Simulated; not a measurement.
Starting structure for a constructed model of the (111)A surface of zinc-blende InP, In-terminated, 2x2 Al adatom at T4 (bottom of the slab: 3 H on 4 bottom sites).

```yaml
crystal:
  lattice:
    - [8.42871, 0.00000, 0.00000]
    - [-4.21436, 7.29948, 0.00000]
    - [0.00000, 0.00000, 30.50000]
  atoms:
    - { symbol: P, position: [0.00000, 0.00000, 0.31536] }
    - { symbol: P, position: [0.50000, 0.00000, 0.31536] }
    - { symbol: P, position: [0.00000, 0.50000, 0.31536] }
    - { symbol: P, position: [0.50000, 0.50000, 0.31536] }
    - { symbol: In, position: [0.33333, 0.16667, 0.34357] }
    - { symbol: In, position: [0.83333, 0.16667, 0.34357] }
    - { symbol: In, position: [0.33333, 0.66667, 0.34357] }
    - { symbol: In, position: [0.83333, 0.66667, 0.34357] }
    - { symbol: P, position: [0.33333, 0.16667, 0.42818] }
    - { symbol: P, position: [0.83333, 0.16667, 0.42818] }
    - { symbol: P, position: [0.33333, 0.66667, 0.42818] }
    - { symbol: P, position: [0.83333, 0.66667, 0.42818] }
    - { symbol: In, position: [0.16667, 0.33333, 0.45639] }
    - { symbol: In, position: [0.66667, 0.33333, 0.45639] }
    - { symbol: In, position: [0.16667, 0.83333, 0.45639] }
    - { symbol: In, position: [0.66667, 0.83333, 0.45639] }
    - { symbol: P, position: [0.16667, 0.33333, 0.54100] }
    - { symbol: P, position: [0.66667, 0.33333, 0.54100] }
    - { symbol: P, position: [0.16667, 0.83333, 0.54100] }
    - { symbol: P, position: [0.66667, 0.83333, 0.54100] }
    - { symbol: In, position: [0.00000, 0.00000, 0.56921] }
    - { symbol: In, position: [0.50000, 0.00000, 0.56921] }
    - { symbol: In, position: [0.00000, 0.50000, 0.56921] }
    - { symbol: In, position: [0.50000, 0.50000, 0.56921] }
    - { symbol: P, position: [0.00000, 0.00000, 0.65382] }
    - { symbol: P, position: [0.50000, 0.00000, 0.65382] }
    - { symbol: P, position: [0.00000, 0.50000, 0.65382] }
    - { symbol: P, position: [0.50000, 0.50000, 0.65382] }
    - { symbol: In, position: [0.33333, 0.16667, 0.68203] }
    - { symbol: In, position: [0.83333, 0.16667, 0.68203] }
    - { symbol: In, position: [0.33333, 0.66667, 0.68203] }
    - { symbol: In, position: [0.83333, 0.66667, 0.68203] }
    - { symbol: H, position: [0.00000, 0.00000, 0.26815] }
    - { symbol: H, position: [0.50000, 0.00000, 0.26815] }
    - { symbol: H, position: [0.00000, 0.50000, 0.26815] }
    - { symbol: Al, position: [0.50000, 0.00000, 0.73185] }
```

Method: PBE (plane waves to 420 eV, PAW).

Set-up: 36 atoms, 14.1 Å thick at the start with caps and adatoms; mesh 3x3x1; 0.025 eV smearing; dipole correction on; 8 atoms held, the rest relaxed; held to the start's symmetry, so lower structures may exist; no spin (no spin-polarised run to compare, though such a face may carry moments), no spin-orbit, no U. Held atoms (counted from 1): 9, 10, 11, 12, 13, 14, 15, 16.

Question: Which atoms move most when this structure relaxes, how far, and what energy is gained?

Answer: the energy falls by 1.50 eV. In PBE it is, or lies within 0.01 eV a 1x1 cell of, the lowest of the 2 structures of its composition computed so far; subsurface sites and larger cells were not tried. Moves over a fifth of the largest (Å, atoms counted from 1):

```json
[
 {"atom": "In32", "Δx": "0.00", "Δy": "0.00", "Δz": "-0.48"},
 {"atom": "P4", "Δx": "0.00", "Δy": "0.00", "Δz": "-0.34"},
 {"atom": "P26", "Δx": "0.00", "Δy": "0.00", "Δz": "-0.28"},
 {"atom": "In29", "Δx": "0.12", "Δy": "-0.07", "Δz": "0.19"},
 {"atom": "In30", "Δx": "-0.13", "Δy": "-0.07", "Δz": "0.18"},
 {"atom": "In31", "Δx": "0.00", "Δy": "0.14", "Δz": "0.19"},
 {"atom": "H34", "Δx": "0.03", "Δy": "0.02", "Δz": "0.20"},
 {"atom": "In5", "Δx": "0.00", "Δy": "0.19", "Δz": "-0.01"},
 {"atom": "In7", "Δx": "0.16", "Δy": "-0.10", "Δz": "-0.01"},
 {"atom": "In8", "Δx": "-0.17", "Δy": "-0.10", "Δz": "0.01"},
 {"atom": "In22", "Δx": "0.00", "Δy": "0.00", "Δz": "-0.19"},
 {"atom": "H33", "Δx": "-0.03", "Δy": "0.02", "Δz": "0.19"},
 {"atom": "H35", "Δx": "0.00", "Δy": "-0.03", "Δz": "0.19"},
 {"atom": "P1", "Δx": "0.03", "Δy": "-0.02", "Δz": "0.17"},
 {"atom": "P2", "Δx": "-0.03", "Δy": "-0.02", "Δz": "0.18"},
 {"atom": "P3", "Δx": "0.00", "Δy": "0.03", "Δz": "0.17"},
 {"atom": "Al36", "Δx": "0.00", "Δy": "0.00", "Δz": "0.16"},
 {"atom": "P25", "Δx": "0.00", "Δy": "0.09", "Δz": "0.11"},
 {"atom": "P27", "Δx": "0.08", "Δy": "-0.04", "Δz": "0.11"},
 {"atom": "P28", "Δx": "-0.08", "Δy": "-0.04", "Δz": "0.11"}
]
```

Path of the relaxation:

```csv
step,E − E_final (eV)
1,1.500
2,0.469
3,0.149
4,0.022
5,0.003
6,0.002
7,0.000
8,0.000
```
